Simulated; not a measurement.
# (InP)7/(InAs)7 zinc blende (110) superlattice on GaSb (the substrate's cell is 0.3 % off cubic on its mesh, so the two in-plane strains differ)

A (110) superlattice of 7 layers of InP and 7 of InAs (both in the zinc blende type), in-plane lattice that of GaSb; the cell holds In14P7As7; the substrate's cell, relaxed on its own mesh, departs from cubic by 0.3 %.

Method: PBE (plane waves to 420 eV, PAW). No spin–orbit coupling; PBE gaps are too small against experiment. Its k-point mesh 7×5×1, Fermi–Dirac width 0.01 eV.

period: 29.68 Å
in-plane lattice vector: 4.400 Å
strain of bulk InP held on this lattice, in plane and along the normal: +4.41 and +4.06 %, then -2.27 %
strain of bulk InAs held on this lattice, in plane and along the normal: +0.57 and +0.23 %, then -0.22 %
PBE gap of the superlattice over the mesh and listed points off it: under 0.05 eV

```xyz
28
Lattice="4.3996 0.0000 0.0000 0.0000 6.2011 0.0000 0.0000 0.0000 29.6797" Properties=species:S:1:pos:R:3 pbc="T T T"
In     0.0000     0.0617    -0.0020
P      2.1998     1.5362    -0.0184
In     2.1998     3.1535     2.0302
P      0.0000     4.6441     2.0388
In     0.0000     0.0483     4.0955
P      2.1998     1.5463     4.0892
In     2.1998     3.1465     6.1518
P      0.0000     4.6451     6.1518
In     0.0000     0.0483     8.2081
P      2.1998     1.5463     8.2144
In     2.1998     3.1535    10.2734
P      0.0000     4.6441    10.2647
In     0.0000     0.0617    12.3056
P      2.1998     1.5362    12.3219
In     2.1998     3.0718    14.4205
As     0.0000     4.6328    14.4420
In     0.0000    -0.0223    16.6307
As     2.1998     1.5268    16.6191
In     2.1998     3.0814    18.8048
As     0.0000     4.6244    18.8128
In     0.0000    -0.0163    20.9917
As     2.1998     1.5262    20.9917
In     2.1998     3.0814    23.1785
As     0.0000     4.6244    23.1705
In     0.0000    -0.0223    25.3526
As     2.1998     1.5268    25.3642
In     2.1998     3.0718    27.5629
As     0.0000     4.6328    27.5413
```
